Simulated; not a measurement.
Base system: BN in the h-BN type structure (space group P6_3/mmc, No. 194; a = 2.500 Å, c = 6.525 Å; layered, stacked along the Cartesian z axis).

Level of theory: r2SCAN+rVV10, no SOC, earlier PAW set.

Base values:

* **Lattice parameter a**: 4.724 bohr
* **Gap character**: indirect, k = (0.267, 1/3, 0) in the run's primitive reciprocal basis → M

It is then changed as follows: a hydrostatic pressure of 15 GPa.

**Question.** Estimate the effect on the lattice parameter a and gap character.

**Answer.** The lattice parameter a decreases by 0.048 bohr, from 4.724 bohr to 4.676 bohr; the gap character goes from indirect, k = (0.267, 1/3, 0) in the run's primitive reciprocal basis → M to indirect, k = (0.267, 0.267, 0) in the run's primitive reciprocal basis → L–M (57 % along).

The valence-band maximum lies near K in both cells and is located only to the spacing of the 15 × 15 × 5 k-mesh; its move by one mesh step is not resolved as an effect of pressure. Load acts through the strain it causes; cell and atoms are relaxed under it. Whether these cells are dynamically stable was not tested. Competing high-pressure phases were not computed.
